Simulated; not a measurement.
**hypothetical anti-perovskite Mg3SnO with two functionals, pressure 5 GPa**

Base system: Mg₃SnO in the anti-perovskite structure (space group Pm-3m, No. 221; a = 4.391 Å; a hypothetical phase, not in the database extracts checked).

(Cell as relaxed with PBE.)

Levels (PAW): PBE (420 eV, without spin-orbit coupling); PBEsol (420 eV, spin-orbit coupling left out).

Each level relaxes its own structure.

```csv
base,PBE,PBEsol
volume per atom,16.93 Å³,16.43 Å³
lattice parameter a,4.391 Å,4.347 Å
band gap,zero,zero
```

The change: cell and atoms relaxed at a pressure of 5 GPa.

```
quantity              PBE  PBEsol
---------------  --------  ------
volume per atom  15.90 Å³     [?]
band gap             zero     [?]
```

Question: What does PBEsol give?

Answer: 
- volume per atom, PBEsol: 15.48 Å³
- band gap, PBEsol: zero

PBE's volume per atom lies 0.42 Å³ above PBEsol's (2.7 %); the two agree on the band gap. Neither level is exact; PBEsol is the comparison here, not a measurement.

Load acts through the strain it causes; cell and atoms are relaxed under it. Whether these cells are dynamically stable was not tested. Competing high-pressure phases were not computed. All final runs are without spin polarisation. A zero or small gap of Mg3SnO can be the functional's error rather than a property of the material.
